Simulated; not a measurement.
Fe on a cation site across 5 hosts. Method: PBE, PAW (plane waves to 420 eV). Charged cells are image-corrected; levels hold to tenths of an eV, spin–orbit coupling is left out, only levels at least 0.1 eV inside the gap count (those within 0.2 eV of an edge may still be shallow), and each charge state is the lowest found from two starting moments.

```json
[
 {"host": "zinc-blende AlP", "site at the start": "the Al site", "sites, k-points": "64, 2×2×2 shifted", "gap (eV)": "1.63", "localised charge states": "+1, 0, −1", "levels above the VBM (eV)": "(+1/0) 0.16; (0/−1) 1.00"},
 {"host": "metastable 2H silicon carbide", "site at the start": "the Si site", "sites, k-points": "96, 2×2×2 shifted", "gap (eV)": "2.31", "localised charge states": "+1, 0, −1", "levels above the VBM (eV)": "(+1/0) 0.29; (0/−1) 1.43"},
 {"host": "wurtzite AlN", "site at the start": "the Al site", "sites, k-points": "96, 2×2×2 shifted", "gap (eV)": "4.03", "localised charge states": "+1, 0, −1", "levels above the VBM (eV)": "(+1/0) 0.48; (0/−1) 2.72"},
 {"host": "metastable zinc-blende AlN", "site at the start": "the Al site", "sites, k-points": "64, 2×2×2 shifted", "gap (eV)": "3.31", "localised charge states": "+1, 0, −1", "levels above the VBM (eV)": "(+1/0) 0.63; (0/−1) 2.81"},
 {"host": "4H silicon carbide", "site at the start": "the Si(h) site", "sites, k-points": "96, 2×2×2 shifted", "gap (eV)": "2.23", "localised charge states": "+1, 0, −1", "levels above the VBM (eV)": "(+1/0) 0.36; (0/−1) 1.48"}
]
```

The lowest level as a share of the gap: zinc-blende AlP: 0.16 / 1.63 = 0.10; wurtzite AlN: 0.48 / 4.03 = 0.12; metastable 2H silicon carbide: 0.29 / 2.31 = 0.13; 4H silicon carbide: 0.36 / 2.23 = 0.16; metastable zinc-blende AlN: 0.63 / 3.31 = 0.19.
